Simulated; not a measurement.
Data:

```
CELL_PARAMETERS angstrom
      4.13699     0.00000     0.00000
      0.00000     4.13699     0.00000
      0.00000     0.00000     4.13699
ATOMIC_POSITIONS crystal
  K  0.00000 0.00000 0.00000
  Nb 0.50000 0.50000 0.50000
  N  0.00000 0.50000 0.50000
  N  0.50000 0.50000 0.00000
  N  0.50000 0.00000 0.50000
```

Spin-polarised, with starting moments of sign K0 Nb0 N+ N+ N+.

Computed with plane-wave PAW DFT at the PBEsol level (unnamed code 420 eV), no spin-orbit coupling. Γ-centred 11×11×11 mesh, Fermi–Dirac width 0.05 eV.

Task: Predict the band gap, largest site moment and space group.

Result: 
```json
{
  "band_gap": "zero",
  "largest_site_moment": "0.8 μB",
  "space_group": "Pm-3m (No. 221)"
}
```

Other magnetic orders were not ruled out. A substituted structure can be a hypothetical phase: it was relaxed in the symmetry of its start and not tested for stability.
